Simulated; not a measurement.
An input for (CdS)2/(HgSe)12 zinc blende (001) superlattice on HgSe (CdS held in this type, which need not be the stable form):

Input:
```yaml
crystal:
  lattice:
    - [4.427899068, 0.0, 0.0]
    - [0.0, 4.427899068, 0.0]
    - [0.0, 0.0, 43.224667715]
  atoms:
    - { symbol: Cd, position: [0.0, 0.0, 0.0] }
    - { symbol: S, position: [0.5, 0.0, 0.0328593] }
    - { symbol: Cd, position: [0.5, 0.5, 0.0657185] }
    - { symbol: S, position: [0.0, 0.5, 0.0985778] }
    - { symbol: Hg, position: [0.0, 0.0, 0.1331024] }
    - { symbol: Se, position: [0.5, 0.0, 0.1692926] }
    - { symbol: Hg, position: [0.5, 0.5, 0.2054827] }
    - { symbol: Se, position: [0.0, 0.5, 0.2416728] }
    - { symbol: Hg, position: [0.0, 0.0, 0.2778629] }
    - { symbol: Se, position: [0.5, 0.0, 0.3140531] }
    - { symbol: Hg, position: [0.5, 0.5, 0.3502432] }
    - { symbol: Se, position: [0.0, 0.5, 0.3864333] }
    - { symbol: Hg, position: [0.0, 0.0, 0.4226234] }
    - { symbol: Se, position: [0.5, 0.0, 0.4588136] }
    - { symbol: Hg, position: [0.5, 0.5, 0.4950037] }
    - { symbol: Se, position: [0.0, 0.5, 0.5311938] }
    - { symbol: Hg, position: [0.0, 0.0, 0.5673839] }
    - { symbol: Se, position: [0.5, 0.0, 0.6035741] }
    - { symbol: Hg, position: [0.5, 0.5, 0.6397642] }
    - { symbol: Se, position: [0.0, 0.5, 0.6759543] }
    - { symbol: Hg, position: [0.0, 0.0, 0.7121444] }
    - { symbol: Se, position: [0.5, 0.0, 0.7483346] }
    - { symbol: Hg, position: [0.5, 0.5, 0.7845247] }
    - { symbol: Se, position: [0.0, 0.5, 0.8207148] }
    - { symbol: Hg, position: [0.0, 0.0, 0.8569049] }
    - { symbol: Se, position: [0.5, 0.0, 0.8930951] }
    - { symbol: Hg, position: [0.5, 0.5, 0.9292852] }
    - { symbol: Se, position: [0.0, 0.5, 0.9654753] }
basis:
  ecutwfc: 420
  ecutrho_ratio: 4
  xc_grid: 2
kpoints:
  mp_grid: { grid: [7, 7, 1] }
hamiltonian:
  xc: pbe
  dispersion: none
  pseudopotentials: { kind: paw }
scf:
  n_extra_bands: 31
  occupations: { method: fermi_dirac, width: 0.01 }
output:
  forces: true
  stress: true
  eigenstates:
    kpoints:
      - [0, 0, 0]
      - [0, 0, 0.5]
      - [0.5, 0.5, 0]
      - [0.5, 0, 0]
      - [0, 0.5, 0]
    e_range: [-4.0, 6.0]
    localisation: true
relax:
  f_tol: 0.02
  max_steps: 60
  cell: { fix: [a, b, angles], stress_tol: 0.08 }
```

The numbers are results of PBE (plane waves to 420 eV, PAW), not measurements. Spin–orbit coupling is left out. Its k-point mesh 7×7×1, Fermi–Dirac width 0.01 eV.

Task: What does the end of the output print (band table and long remarks left out, numbers rounded to eight decimals)?

Result: 
```
SCF converged after 6 iterations
Free energy (F): -249710.963317 eV
Harris-Foulkes:  -249710.963317 eV  (|F-HF|=5.24e-10)
Internal energy: -249710.962649 eV  (E = F + TS)
E sigma→0 (E₀):  -249710.962983 eV
Entropy (-TS):   -0.000668 eV (-0.024 meV/atom)
Fermi energy:    7.337445 eV
--- Per-component energies (eV) ---
  E_band       = -11963.386727
  E_kinetic    = 9862.369583
  E_local      = -83017.623191  (includes V_loc(G=0)·N_el)
  E_nonlocal   = -6141.792259
  E_hartree    = 38007.640453
  E_xc         = -4427.506312
  E_vxc        = -4922.486696  (∫ρ·V_xc dr)
  E_paw        = -151639.151345  (= ΣΔE_a)
  E_vpaw       = -3759.138187  (= ΣTr[D̂ρ^β])
  E_aug_tail   = 0.003974  (compensation charges beyond the density's cutoff)
  E_ewald      = -52354.903551
  E_smearing   = -0.000668  (= −TS)
  E_closure    = 0.000000  (closes the sum)
  Σ components = -249710.963317   (vs F -249710.963317, Δ=0.00e0)
--- Forces (eV/Å), atoms counted from 1 ---
  atom   1  Cd     0.00000000     0.00000000    -0.00475355
  atom   2  S      0.00000000     0.00000000     0.00092500
  atom   3  Cd     0.00000000     0.00000000    -0.00038547
  atom   4  S      0.00000000     0.00000000     0.00175449
  atom   5  Hg     0.00000000     0.00000000     0.00648420
  atom   6  Se     0.00000000     0.00000000    -0.01263252
  atom   7  Hg     0.00000000     0.00000000    -0.00379757
  atom   8  Se     0.00000000     0.00000000     0.00476320
  atom   9  Hg     0.00000000     0.00000000     0.00176252
  atom  10  Se     0.00000000     0.00000000     0.00182956
  atom  11  Hg     0.00000000     0.00000000    -0.00028536
  atom  12  Se     0.00000000     0.00000000    -0.00092996
  atom  13  Hg     0.00000000     0.00000000    -0.00099863
  atom  14  Se     0.00000000     0.00000000    -0.00150322
  atom  15  Hg     0.00000000     0.00000000    -0.00066021
  atom  16  Se     0.00000000     0.00000000    -0.00098245
  atom  17  Hg     0.00000000     0.00000000     0.00014621
  atom  18  Se     0.00000000     0.00000000    -0.00007321
  atom  19  Hg     0.00000000     0.00000000     0.00098506
  atom  20  Se     0.00000000     0.00000000     0.00085878
  atom  21  Hg     0.00000000     0.00000000     0.00148804
  atom  22  Se     0.00000000     0.00000000     0.00144236
  atom  23  Hg     0.00000000     0.00000000     0.00135804
  atom  24  Se     0.00000000     0.00000000     0.00119635
  atom  25  Hg     0.00000000     0.00000000    -0.00032582
  atom  26  Se     0.00000000     0.00000000    -0.00509593
  atom  27  Hg     0.00000000     0.00000000    -0.00387418
  atom  28  Se     0.00000000     0.00000000     0.01130239
  max |Σ_I F_I| component: 1.88e-6 eV/Å
--- Stress (GPa, compression-positive) ---
       -0.285048       0.000000       0.000000
        0.000000      -0.281345       0.000000
        0.000000       0.000000       0.011972
  P = ⅓ Tr σ = -0.1848 GPa (-1.848 kbar)
--- Relaxed structure (3 steps of the walk, 3 accepted, 1 SCFs on fresh bases) ---
  F+E_penalty+E_count = -249710.96331657 eV   max|allowed force component| = 1.263e-2 eV/Å   (the final SCF, on the basis selected at the relaxed cell)
  cell:  # Å, volume = 842.3116 Å³
    - [4.42789907, 0.0, 0.0]
    - [0.0, 4.42789907, 0.0]
    - [0.0, 0.0, 42.96129472]
  atoms:
    - { symbol: Cd, position: [0.0, 0.0, 0.00297177] }
    - { symbol: S, position: [0.5, 0.0, 0.03470784] }
    - { symbol: Cd, position: [0.5, 0.5, 0.06637773] }
    - { symbol: S, position: [0.0, 0.5, 0.09792690] }
    - { symbol: Hg, position: [0.0, 0.0, 0.13071686] }
    - { symbol: Se, position: [0.5, 0.0, 0.16710258] }
    - { symbol: Hg, position: [0.5, 0.5, 0.20334677] }
    - { symbol: Se, position: [0.0, 0.5, 0.23975273] }
    - { symbol: Hg, position: [0.0, 0.0, 0.27608739] }
    - { symbol: Se, position: [0.5, 0.0, 0.31253413] }
    - { symbol: Hg, position: [0.5, 0.5, 0.34889666] }
    - { symbol: Se, position: [0.0, 0.5, 0.38534477] }
    - { symbol: Hg, position: [0.0, 0.0, 0.42171299] }
    - { symbol: Se, position: [0.5, 0.0, 0.45813407] }
    - { symbol: Hg, position: [0.5, 0.5, 0.49450762] }
    - { symbol: Se, position: [0.0, 0.5, 0.53089412] }
    - { symbol: Hg, position: [0.0, 0.0, 0.56728308] }
    - { symbol: Se, position: [0.5, 0.0, 0.60363887] }
    - { symbol: Hg, position: [0.5, 0.5, 0.64005533] }
    - { symbol: Se, position: [0.0, 0.5, 0.67638974] }
    - { symbol: Hg, position: [0.0, 0.0, 0.71284256] }
    - { symbol: Se, position: [0.5, 0.0, 0.74916668] }
    - { symbol: Hg, position: [0.5, 0.5, 0.78565628] }
    - { symbol: Se, position: [0.0, 0.5, 0.82197928] }
    - { symbol: Hg, position: [0.0, 0.0, 0.85849344] }
    - { symbol: Se, position: [0.5, 0.0, 0.89480155] }
    - { symbol: Hg, position: [0.5, 0.5, 0.93126391] }
    - { symbol: Se, position: [0.0, 0.5, 0.96750295] }
```

Cost: about 40 core-minutes (a rough figure).
